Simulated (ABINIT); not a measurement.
# Variants of one calculation on BaTiO3 (P4mm, 5 atoms in the cell)

```
BaTiO3
1.0
    3.89621     0.00000     0.00000
    0.00000     3.89621     0.00000
    0.00000     0.00000     4.00584
Ba Ti O
1 1 3
Direct
  0.50000   0.50000   0.58254
  0.00000   0.00000   0.10004
  0.00000   0.50000   0.06422
  0.50000   0.00000   0.06422
  0.00000   0.00000   0.54897
```

Base run A: PBEsol, PAW (JTH v2.0 PBE PAW, files made for PBE) run with ABINIT 10.0.3, self-consistent single point.

Its settings: pseudos = [Ba.GGA_PBE-JTH.xml, Ti.GGA_PBE-JTH.xml, O.GGA_PBE-JTH.xml]; ecut = 30 Ha; pawecutdg = 60 Ha; pawxcdev = 0; ixc = -116133; occopt = 1; ngkpt = 5 5 4; nshiftk = 1; shiftk = 0 0 0; potentials = JTH v2.0 PBE PAW; nband = 22; kptopt = 1; nstep = 60; tolvrs = 1e-12; diemac = 6.

The starting cell comes from a database of computed structures (which also holds hypothetical and non-ambient phases and stackings), without a prior relaxation at this level. Its lattice was rescaled by a random factor within 2.5 % of one. The potentials were made for PBE, so they match the functional only in run D. In the base run, with a pressure of about 10 GPa the cell is away from its equilibrium volume at this level.

ΔF is the free energy per atom less that of run A. A dash stands where there is no value to compare (another energy zero or no entropy term, no result, no spin, no clean gap, or a mesh too coarse for one). The gap on the mesh is taken over each run's own k-points only, so it also shifts with the mesh: 5 5 4 misses the zone boundary in the plane, and the shifted mesh of run C misses Γ. Absolute energies have different zeros for different potentials, functionals, Hubbard and dispersion terms and are not compared across them.

Run A gave: pressure (GPa) 9.76; largest force (eV/Å) 0.731; gap on the mesh (eV) 2.086; k-points 18.

Runs:
- B: usepawu: default → 1; lpawu: default → -1 2 -1; upawu: default → 0 7 0 eV; jpawu: default → 0 0 0 eV [PBEsol+U]
- C: ngkpt: 5 5 4 → 4 4 4; shiftk: 0 0 0 → 0.5 0.5 0.5
- D: ixc: -116133 → default; ngkpt: 5 5 4 → 4 4 4 [PBE]
- E: tolvrs: 1e-12 → default; toldfe: default → 3.7e-12 Ha
- F: tolvrs: 1e-12 → 1e-07
- G: npulayit: default → 4
- H: nnsclo: default → 3
- I: wfoptalg: default → 0

**Question.** What does run D change against A?

**Answer.** The pressure goes from 9.76 to 16.46 GPa, the largest force goes from 0.731 to 0.792 eV/Å and the gap on the mesh goes from 2.086 to 1.940 eV. The mesh changes along with the functional, so the drop in the gap can't be put down to PBE alone.

**Question.** What does run B change against A?

**Answer.** The pressure goes from 9.76 to 15.98 GPa, the largest force goes from 0.731 to 2.192 eV/Å and the gap on the mesh goes from 2.086 to 2.970 eV.

```csv
run,ΔF (meV/atom),pressure (GPa),largest force (eV/Å),gap on the mesh (eV),k-points
A,0.00,9.76,0.731,2.086,18
B,–,15.98,2.192,2.970,18
C,-1.55,9.75,0.753,2.741,6
D,–,16.46,0.792,1.940,18
E,0.00,9.76,0.731,2.086,18
F,0.00,9.75,0.730,2.086,18
G,0.00,9.76,0.731,2.086,18
H,0.00,9.76,0.731,2.086,18
I,0.00,9.76,0.731,2.086,18
```
